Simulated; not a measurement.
A. CuI in the zinc blende structure
B. ZnSe (zinc blende, F-43m)
C. KBr (rock salt, Fm-3m)
D. GaP in the zinc blende structure

Unless called populations, κ holds the coherence term between modes besides the Boltzmann populations.

### Question
Rank these crystals by direction-averaged lattice thermal conductivity at 300 K, highest first (the phonon Boltzmann equation with three-phonon and isotope scattering, PBEsol density-functional theory (plane waves, PAW)).

### Answer
D (130 W/(m K)), B (22 W/(m K)), A (12 W/(m K)), C (3.0 W/(m K))

 Spin-orbit coupling is not included.

The result is for a perfect infinite crystal and omits four-phonon processes.

The program is a first-principles code.
